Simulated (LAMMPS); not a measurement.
Symmetric tilt boundaries about [1-10] in C (diamond structure) at 0 K, each the lowest of many starting structures.

Method: classical force field (static), pair style meam, file SiC.meam, run in LAMMPS.

```tsv
rotation (°)	energy	Σ	excess volume	plane
20.1	6.54 J/m²	33	0.35 Å	(118)
26.5	5.48 J/m²	19	0.32 Å	(116)
38.9	6.01 J/m²	9	0.30 Å	(114)
70.5	5.59 J/m²	3	0.33 Å	(112)
141	3.60 J/m²	9	0.16 Å	(221)
```

Caution: the potential MEAM SiC.meam is made for SiC, not for the elements.

Caution (rows 20.1; 26.5; 38.9): the lowest energy was reached by under three starts, so a lower structure may have been missed.
